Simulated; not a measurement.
Checking a run of the unnamed code on Zn₃N₂ (Ia-3, 40 atoms in the cell). The aim is a self-consistent single point with DFT, PBE, plane waves, PAW files.

Input:

Unnamed-code input:
```yaml
crystal:
  lattice:
    - [-4.74218900, 4.74218900, 4.74218900]
    - [4.74218900, -4.74218900, 4.74218900]
    - [4.74218900, 4.74218900, -4.74218900]
  atoms:
    - { symbol: N, position: [0.50000000, 0.50000000, 0.50000000] }
    - { symbol: N, position: [0.50000000, 0.00000000, 0.00000000] }
    - { symbol: N, position: [0.00000000, 0.00000000, 0.50000000] }
    - { symbol: N, position: [0.00000000, 0.50000000, 0.00000000] }
    - { symbol: N, position: [0.25000000, 0.71650000, 0.46650000] }
    - { symbol: N, position: [0.75000000, 0.78350000, 0.03350000] }
    - { symbol: N, position: [0.46650000, 0.25000000, 0.71650000] }
    - { symbol: N, position: [0.03350000, 0.75000000, 0.78350000] }
    - { symbol: N, position: [0.71650000, 0.46650000, 0.25000000] }
    - { symbol: N, position: [0.78350000, 0.03350000, 0.75000000] }
    - { symbol: N, position: [0.75000000, 0.28350000, 0.53350000] }
    - { symbol: N, position: [0.25000000, 0.21650000, 0.96650000] }
    - { symbol: N, position: [0.53350000, 0.75000000, 0.28350000] }
    - { symbol: N, position: [0.96650000, 0.25000000, 0.21650000] }
    - { symbol: N, position: [0.28350000, 0.53350000, 0.75000000] }
    - { symbol: N, position: [0.21650000, 0.96650000, 0.25000000] }
    - { symbol: Zn, position: [0.53610000, 0.77370000, 0.54340000] }
    - { symbol: Zn, position: [0.73030000, 0.99270000, 0.95660000] }
    - { symbol: Zn, position: [0.76970000, 0.72630000, 0.26240000] }
    - { symbol: Zn, position: [0.96390000, 0.50730000, 0.23760000] }
    - { symbol: Zn, position: [0.54340000, 0.53610000, 0.77370000] }
    - { symbol: Zn, position: [0.95660000, 0.73030000, 0.99270000] }
    - { symbol: Zn, position: [0.26240000, 0.76970000, 0.72630000] }
    - { symbol: Zn, position: [0.23760000, 0.96390000, 0.50730000] }
    - { symbol: Zn, position: [0.77370000, 0.54340000, 0.53610000] }
    - { symbol: Zn, position: [0.99270000, 0.95660000, 0.73030000] }
    - { symbol: Zn, position: [0.72630000, 0.26240000, 0.76970000] }
    - { symbol: Zn, position: [0.50730000, 0.23760000, 0.96390000] }
    - { symbol: Zn, position: [0.46390000, 0.22630000, 0.45660000] }
    - { symbol: Zn, position: [0.26970000, 0.00730000, 0.04340000] }
    - { symbol: Zn, position: [0.23030000, 0.27370000, 0.73760000] }
    - { symbol: Zn, position: [0.03610000, 0.49270000, 0.76240000] }
    - { symbol: Zn, position: [0.45660000, 0.46390000, 0.22630000] }
    - { symbol: Zn, position: [0.04340000, 0.26970000, 0.00730000] }
    - { symbol: Zn, position: [0.73760000, 0.23030000, 0.27370000] }
    - { symbol: Zn, position: [0.76240000, 0.03610000, 0.49270000] }
    - { symbol: Zn, position: [0.22630000, 0.45660000, 0.46390000] }
    - { symbol: Zn, position: [0.00730000, 0.04340000, 0.26970000] }
    - { symbol: Zn, position: [0.27370000, 0.73760000, 0.23030000] }
    - { symbol: Zn, position: [0.49270000, 0.76240000, 0.03610000] }
kpoints:
  mp_grid:
    grid: [1, 1, 1]
hamiltonian:
  xc: pbe
  pseudopotentials:
    paw: { folder: ./paw }
    kind: paw
scf:
  occupations:
    method: fermi_dirac
    width: 0.1
output:
  forces: true
  eigenvalues: true
  stress: true
```

Log, with long lists cut:

```
WARN basis.ecutwfc = 420 eV, the default
WARN dft: RAYON_NUM_THREADS=1 ignored (pool sized by the plan → 1); use --threads N
Pseudopotentials: kind: paw
Pseudopotential: N, paw, valence charge 5
Pseudopotential: Zn, paw, valence charge 12
Crystal: 40 atoms, lattice volume = 426.576 Å³
Basis set: ecut = 420 eV, 8391 PW (Γ), exchange–correlation on 120×120×120 points (8 copies of the dense FFT grid, shifted against one another)
Bands: 224, of which v1, the nominal top of the filled ones, is band 184 counted from 1 (183 counted from 0)
Symmetry: 24 space group operations
Space group: Ia-3 (ITA 206), of the structure as read, at distance tolerance 7.5e-5 Å
k-points: 1
Initial density: superposition of atomic densities (chi_scale 0.1, normalization cell, long waves kept (reshape's long-wave potential 0.01 eV rms))
Initial wavefunctions: pseudopotential atomic-orbital guess
Eigensolver: davidson
Functional: x = pbe(κ = 0.804, μ = 0.2195149727645171), c = pbe(β = 0.06672455060314922)
SCF iter   1: F=—  HF=-85796.547925 eV  |F-HF|=—  |Δ(HF+E_count)|=         —  Δρ=7.44e-2  dr2=2.60e1  ethr=3.10e-3  ⟨swp⟩=5.0  Hψ=940  notcnv=0  defer=29
all-band conjugate gradients solve this SCF's bands
preconditioner: auto → Resta (q_TF=auto, 2.662 Å⁻¹)
SCF iter   2: F=—  HF=-85790.374480 eV  |F-HF|=—  |Δ(HF+E_count)|=    6.17e0  Δρ=2.78e-2  dr2=2.36e0  ethr=3.10e-3  ⟨swp⟩=3.0  Hψ=449  notcnv=0  defer=32
   [... lines left out ...]
SCF iter   8: F=—  HF=-85789.912815 eV  |F-HF|=—  |Δ(HF+E_count)|=   1.77e-6  Δρ=3.89e-5  dr2=3.85e-6  ethr=2.75e-8  ⟨swp⟩=2.0  Hψ=379  notcnv=0  defer=27
SCF iter   9: F=—  HF=-85789.912843 eV  |F-HF|=—  |Δ(HF+E_count)|=   2.83e-5  Δρ=7.66e-6  dr2=4.06e-7  ethr=1.05e-9  ⟨swp⟩=2.0  Hψ=390  notcnv=0  defer=27
SCF iter  10: F=-85789.912843 eV  HF=-85789.912843 eV  |F-HF|=4.51e-10  |Δ(HF+E_count)|=   1.00e-7  Δρ=2.26e-6  dr2=3.21e-8  ethr=2.72e-11  ⟨swp⟩=12.0  Hψ=1231  notcnv=0
SCF 1 converged in 10 iterations: F = -85789.912843 eV  dr2 = 3.21e-8
Free energy (F): -85789.912843 eV
Internal energy: -85789.462117 eV  (E = F + TS)
E sigma→0 (E₀):  -85789.687480 eV
Entropy (-TS):   -0.450726 eV (-11.268 meV/atom)
Fermi energy:    11.432666 eV
--- Forces (eV/Å), atoms counted from 1 ---
  atom   1  N     -0.00000000     0.00000000     0.00000000
  atom   2  N     -0.00000000    -0.00000000    -0.00000000
  atom   3  N      0.00000000     0.00000000     0.00000000
  atom   4  N      0.00000000    -0.00000000     0.00000000
  atom   5  N      0.65756005     0.00000000     0.00000000
   [... 31 lines left out ...]
  atom  37  Zn    -0.50492556     0.25930264    -0.40727959
  atom  38  Zn     0.50492556     0.25930264     0.40727959
   [... lines left out ...]
  atom  40  Zn     0.50492556    -0.25930264    -0.40727959
--- Stress (GPa, compression-positive) ---
       20.245440       0.000000      -0.000000
        0.000000      20.245440       0.000000
       -0.000000      -0.000000      20.245440
  P = ⅓ Tr σ = 20.2454 GPa (202.454 kbar)
  The stress holds the Pulay correction. Without it, at fixed plane waves, as pw.x and ABINIT print it: P = 19.8619 GPa
```

### Question
Is this run sound? If not, what is wrong?

### Answer
The run is not sound. The fault is a single k-point, Γ, for a cell whose filled and empty bands touch there in PBE. Γ alone gives these partly filled levels the full weight and leaves out how the bands change across the Brillouin zone. To fix it, use a converged k-point mesh. The run converged in 10 iterations without an error; against the sound input the free energy rises by 52.2 meV/atom, the pressure goes from 19.44 to 20.25 GPa and the largest force goes from 0.901 to 0.699 eV/Å.

The sound input it was made from differs as follows (other fixes are possible):
```diff
-    grid: [1, 1, 1]
+    grid: [3, 3, 3]
```

With that input, the run converged in 10 iterations: free energy E − TS (on the zero of these files) -85792.0023 eV; Fermi level (on the code's own zero) 11.55 eV; pressure 19.44 GPa; largest force (vector length) 0.901 eV/Å (DFT, PBE, plane waves, PAW files).

On the sound input: the starting cell was generated: these elements placed on a structure prototype, without a prior relaxation; it need not be a known phase or ordering of this composition. With a pressure of about 19 GPa the cell is away from its equilibrium volume at this level. The unnamed code's pressure includes its estimate of the finite-basis (Pulay) stress. The run gives no clean gap (levels at the Fermi energy touch, overlap or are partly filled at this smearing), which alone does not show that the compound is a metal.
